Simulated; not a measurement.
Start of a relaxation of rock-salt HfN (0 0 1) on zinc-blende InSb (0 0 1) (film strained to the substrate, started from cuts of the bulks and a machine-learned relaxation; slabs In4Sb4 and Hf8N8, which can lie off the formulas), prepared with a machine-learned potential:

```
CELL_PARAMETERS angstrom
      4.69343     0.00000     0.00007
      0.00000     4.69343     0.00036
      0.00037     1.95740    23.52953
ATOMIC_POSITIONS crystal
  In 0.00002 0.88913 0.26603
  In 0.50000 0.44873 0.12307
  In 0.99600 0.77084 0.54686
  In 0.50084 0.33084 0.40596
  Sb 0.99999 0.41783 0.19727
  Sb 0.50007 0.97947 0.04953
  Sb 0.00144 0.30043 0.47753
  Sb 0.50002 0.85953 0.33715
  Hf 0.75057 0.85089 0.75734
  Hf 0.24978 0.35192 0.75705
  Hf 0.25199 0.89203 0.66333
  Hf 0.74962 0.38911 0.66275
  Hf 0.74776 0.77585 0.94395
  Hf 0.25245 0.27097 0.94384
  Hf 0.24966 0.81326 0.84726
  Hf 0.75050 0.31416 0.84718
  N  0.24879 0.85171 0.75374
  N  0.75151 0.35443 0.75337
  N  0.74312 0.89591 0.66712
  N  0.25607 0.38197 0.66656
  N  0.23319 0.75920 0.93686
  N  0.76655 0.29330 0.93675
  N  0.74600 0.81596 0.85145
  N  0.25407 0.30782 0.85135
```

The numbers are results of PBE (plane waves to 420 eV, PAW), not measurements. No spin–orbit coupling; the runs are not spin-polarised. Its k-point mesh 7×7×1, Fermi–Dirac width 0.05 eV.

Held fixed: cell quantities a, b, gamma; free forces relaxed under 0.04 eV/Å.

**Question.** What does it relax into, and how much energy is released?

**Answer.** The energy falls by 1.003 eV, and the end has space group P1.

```
CELL_PARAMETERS angstrom
      4.68869     0.00184     0.21069
      0.00185     4.69271    -0.08216
      1.05701     1.54348    22.72940
ATOMIC_POSITIONS crystal
  In 0.92604 0.92261 0.27917
  In 0.46939 0.50992 0.13288
  In 0.15087 0.87581 0.52826
  In 0.33098 0.39469 0.42633
  Sb 0.93918 0.44127 0.20694
  Sb 0.56076 0.01901 0.06014
  Sb 0.78853 0.38296 0.50694
  Sb 0.39094 0.91180 0.35367
  Hf 0.80112 0.81766 0.74773
  Hf 0.30132 0.31428 0.74796
  Hf 0.35242 0.83888 0.65006
  Hf 0.84380 0.34088 0.64757
  Hf 0.71233 0.76265 0.94594
  Hf 0.20654 0.26177 0.94755
  Hf 0.25441 0.78795 0.84540
  Hf 0.75569 0.29413 0.84510
  N  0.30134 0.81743 0.74452
  N  0.80300 0.31586 0.74323
  N  0.83628 0.83883 0.64987
  N  0.34389 0.34108 0.65013
  N  0.20247 0.75106 0.94231
  N  0.72210 0.29355 0.94003
  N  0.75264 0.79337 0.84998
  N  0.25396 0.28785 0.85157
```
